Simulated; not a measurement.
InP held on (001) Ge takes an in-plane strain of -3.23 % and relaxes by +3.33 % along the normal; a/√2 of the free crystal is 4.215 Å.

Calculation: PBE (plane waves to 420 eV, PAW). Scalar-relativistic, without spin–orbit coupling. Its k-point mesh 8×8×5, Fermi–Dirac width 0.01 eV.

### Question
Find the Poisson ratio that this response implies and the critical thickness by Matthews and Blakeslee for 60° dislocations in a single layer, h = b (1 − ν/4) [ln(h/b) + 1] / [4π f (1 + ν)].

### Answer
ε⊥/ε∥ = −2ν/(1 − ν) gives ν = 0.34 (an average over this finite strain, with about 0.1 % of mesh error in the strains). With b = a/√2 = 4.21 Å and f = 0.0323, iteration ends at h ≈ 17 Å. The formula is an equilibrium bound; grown layers often stay strained beyond it.
